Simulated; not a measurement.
A periodic model of amorphous In24O39Y2: The frame is taken from the quench, at a set temperature of 300 K (mean kinetic temperature of the stretch 334 K), run with the CHGNet potential and a short-range wall. O atoms were pushed apart under 1.9 Å during the dynamics, to hinder bonds among them. The volume is set by the preparation, not predicted. It is a model cell: composition and starting density were chosen by hand, and all elements were melted together. The stretch lasted under a few ps.

```xyz
65
Lattice="9.7425 0.0000 0.0000 0.0000 9.7425 0.0000 0.0000 0.0000 9.7425" Properties=species:S:1:pos:R:3 pbc="T T T"
In     5.4731     4.6762     9.0274
In     9.4809     3.1416     6.7741
In     5.7444     5.2303     3.4687
In     7.0810     9.4323     7.5994
In     8.6655     9.1862     1.4306
In     1.9888     2.9912     9.1600
In     6.0897     1.4071     2.3654
In     7.6302     2.1713     9.4538
In     8.9892     5.3945     0.1802
In     2.0685     9.2906     2.7539
In     4.2058     0.6432     0.1551
In     3.6427     4.1089     6.1274
In     0.9199     9.2314     8.8625
In     2.8095     6.8000     4.5200
In     3.1483     2.7235     3.2150
In     2.5862     0.7095     6.1780
In     9.1904     6.4627     3.4697
In     2.8058     6.1628     0.8000
In     7.1213     6.3427     6.3544
In     0.0301     2.9133     2.8143
In     5.2461     8.9559     4.4601
In     4.0487     7.8709     7.6694
In     5.9131     7.6239     0.8252
In     6.5592     2.6729     5.4355
O      5.0322     9.4501     6.6125
O      1.3414     1.4259     3.5956
O      1.6243     3.9516     7.0495
O      2.7741     1.0719     8.5221
O      6.7182     0.6744     4.6990
O      5.4616     2.3650     0.2779
O      7.3149     4.2850     9.6496
O      3.5858     4.7264     3.9372
O      8.1592     1.6369     1.8673
O      7.4635     5.7052     4.3711
O      8.7741     5.1333     7.3546
O      8.1943     8.2860     6.2187
O      6.1179     9.3743     9.4662
O      5.9382     3.2099     3.4186
O      3.8128     2.1847     5.3225
O      1.8920     8.4623     7.2167
O      0.9736     6.5836     9.5406
O      3.7774     8.1005     9.7131
O      2.4915     7.2079     2.4668
O      0.5360     1.0540     6.5364
O      3.0320     8.9985     4.6021
O      9.1730     4.7504     2.2952
O      0.8779     6.3462     4.9780
O      9.6346     8.6600     3.3713
O      6.4633     9.0501     2.4297
O      3.4403     4.6808     9.1144
O      8.6525     0.0325     9.1388
O      9.6690     3.2201     9.0548
O      5.8846     6.6699     7.9221
O      5.0844     5.8491     1.5523
O      5.6132     4.2403     6.6480
O      1.8911     3.2227     1.5349
O      8.0892     7.2002     1.1245
O      1.0118     0.0079     1.0731
O      4.0548     0.8601     2.3187
O      5.1408     6.9059     4.6142
O      7.3110     1.7761     7.3224
O      8.7437     2.7328     4.8757
O      3.1489     6.2435     6.5861
Y      8.8961     0.3049     4.8950
Y      0.9511     6.2925     7.0361
```

Computed with PBE, scalar-relativistic without spin-orbit coupling (plane waves to 420 eV, PAW). Sampling: the zone centre alone; Fermi-Dirac width 0.02 eV; no spin polarisation.

### Question
What static pressure (without the ions' kinetic part) does the frame have on this sampling and cutoff?

### Answer
0.33 GPa

### Question
Which atoms bear the largest forces, and how large is the r.m.s. force component?

### Answer
In3 (2.26 eV/Å along [-0.75, 0.29, -0.60]), In14 (2.20 eV/Å along [0.91, -0.29, -0.30]), O34 (1.99 eV/Å along [0.81, 0.18, 0.56]), In12 (1.89 eV/Å along [-0.76, 0.64, 0.10]), Y65 (1.82 eV/Å along [0.01, -0.23, 0.97]), O53 (1.71 eV/Å along [-0.27, 0.24, 0.93]), O47 (1.62 eV/Å along [-0.73, -0.17, -0.66]), O27 (1.62 eV/Å along [0.98, 0.15, -0.09]). The r.m.s. component is 0.62 eV/Å.
